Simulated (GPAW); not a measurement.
Worked example: self-consistent single point of Mg₇Cu (P-6m2, 8 atoms in the cell) in GPAW.

Method: PBEsol, GPAW PAW datasets PBEsol (made by gpaw-setup) (plane waves; GPAW).

The change in words: lattice scaled by 0.98. Reference geometry:
```
Mg7Cu
1.0
    6.19671     0.00000     0.00000
   -3.09836     5.36651     0.00000
    0.00000     0.00000     5.01070
Mg Cu
7 1
Direct
  0.16593   0.33185   0.00000
  0.16593   0.83407   0.00000
  0.66815   0.83407   0.00000
  0.98963   0.49481   0.50000
  0.50519   0.01037   0.50000
  0.50519   0.49481   0.50000
  0.00000   0.00000   0.50000
  0.66667   0.33333   0.00000
```

Reference input (self-consistent single point, DFT PBEsol, plane waves, GPAW PAW datasets PBEsol (made by gpaw-setup)): mode = pw; ecut = 850 eV; xc = PBEsol; kpts = 4 4 5; mesh shift (steps) = 0 0 0; occupations.name = methfessel-paxton; occupations.width = 0.1 eV; occupations.order = 0; nbands = -12; symmetry.symmorphic = false; symmetry.tolerance = 0.0005; maxiter = 150. This run's input differs from it in these lines:

```diff
@@ -5,5 +5,5 @@
 atoms = Atoms(['Mg', 'Mg', 'Mg', 'Mg', 'Mg', 'Mg', 'Mg', 'Cu'],
-              cell=[[6.196710, 0.000000, 0.000000],
-                    [-3.098355, 5.366508, 0.000000],
-                    [0.000000, 0.000000, 5.010700]],
+              cell=[[6.072776, 0.000000, 0.000000],
+                    [-3.036388, 5.259178, 0.000000],
+                    [0.000000, 0.000000, 4.910486]],
               scaled_positions=[[0.165927, 0.331853, 0.000000],
```

Output, abridged:

```
     iter     time        total  log10-change:
                         energy   eigst   dens
iter:   1 --:--:--   -18.480444
iter:   2 --:--:--   -17.170789   -0.43  -1.43
iter:   3 --:--:--   -16.960441   -1.16  -1.55
iter:   4 --:--:--   -17.242543   -1.21  -1.62
iter:   5 --:--:--   -17.107473   -1.94  -1.95
iter:   6 --:--:--   -16.954511   -1.66  -2.10
iter:   7 --:--:--   -16.853203   -2.57  -2.21
iter:   8 --:--:--   -16.849441   -3.54  -2.73
iter:   9 --:--:--   -16.848889c  -4.90  -3.03
iter:  10 --:--:--   -16.847806c  -4.63  -3.11
iter:  11 --:--:--   -16.847832c  -5.06  -3.56
iter:  12 --:--:--   -16.847828c  -6.48  -3.71
iter:  13 --:--:--   -16.847819c  -6.77  -3.85
iter:  14 --:--:--   -16.847833c  -5.58  -3.89
iter:  15 --:--:--   -16.847838c  -6.82  -4.11c
iter:  16 --:--:--   -16.847826c  -6.93  -4.21c
iter:  17 --:--:--   -16.847819c  -6.52  -4.48c
iter:  18 --:--:--   -16.847819c  -7.67c -4.80c
Converged after 18 iterations.

Dipole moment: (-5.113756, 2.952428, 0.000000) |e|*Ang

Energy contributions relative to reference atoms: (reference = -83048.277810)

Kinetic:        -17.057849
Potential:      +25.436206
External:        +0.000000
XC:             -24.993950
Entropy (-ST):   -0.018327
Local:           -0.223062
SIC:             +0.000000
--------------------------
Free energy:    -16.856983
Extrapolated:   -16.847819

Showing only first 2 kpts
 Kpt  Band  Eigenvalues  Occupancy
  0    38      2.68602    2.00000
  0    39      2.73477    2.00000
  0    40      2.73479    2.00000
  0    41      3.75797    2.00000

  1    38      2.59480    2.00000
  1    39      2.88299    2.00000
  1    40      2.88301    2.00000
  1    41      5.72932    0.00000

Fermi level: 4.18232

No gap
   [... lines left out ...]
  2 Mg   -0.02456   -0.01418    0.00000
  3 Mg   -0.03482   -0.02010    0.00000
  4 Mg    0.00000    0.04021    0.00000
  5 Mg    0.03482   -0.02010    0.00000
  6 Mg    0.00000   -0.00000    0.00000
  7 Cu    0.00000    0.00000    0.00000

Stress tensor:
    -0.015458     0.000000     0.000000
     0.000000    -0.015458     0.000000
     0.000000     0.000000    -0.000945
Stress (GPa, Voigt): [-2.4767 -2.4767 -0.1514  0.      0.      0.    ]
```

The run converged in 18 iterations. GPAW prints stress with tension positive. Against the reference run the free energy goes up by 2.4 meV/atom, the pressure goes from -1.03 to 1.70 GPa and the largest force goes from 0.053 to 0.040 eV/Å.

The starting cell comes from a database of computed structures (which also holds hypothetical and non-ambient phases and stackings), without a prior relaxation at this level. For this run, on top of that: lattice scaled by 0.98. Spin polarisation is off.

Cost on one core of a shared machine: roughly 2 min.
